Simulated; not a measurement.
GaAs under load (space group F-43m), PBE with spin-orbit coupling, rigid bands. Condition of this run: hydrostatic pressure of 2.4 GPa (compression positive) (the target of the relaxation). Band gap 0.63 eV, N_c = 2.34e17 cm⁻³ and N_v = 1.14e19 cm⁻³ at 300 K, conductivity masses of 0.0484 mₑ (electrons) and 0.393 mₑ (holes). Take k_BT = 0.02585 eV.

Question: What thermal injection velocity √(2k_BT/πm) limits a ballistic channel?

Answer: 2.45e7 cm/s for electrons and 8.58e6 cm/s for holes, a ratio of √(m_h/m_e) = 2.85, for dilute carriers.

Question: Find the intrinsic carrier density and the intrinsic Fermi level.

Answer: n_i = √(N_c N_v) exp(−E_g/2k_BT) = 1.63e18 × exp(−12.18) = 8.4e12 cm⁻³. The level lies (k_BT/2) ln(N_v/N_c) = 50 meV from mid-gap (positive towards the conduction band). Each 0.1 eV added to the gap lowers n_i by a factor of 6.9.

Rigid bands with the computed gap, which PBE makes much too small for GaAs, so the real n_i is lower by orders of magnitude; masses take one relaxation time for all states. Geometry: cell and atoms relaxed with PBEsol.
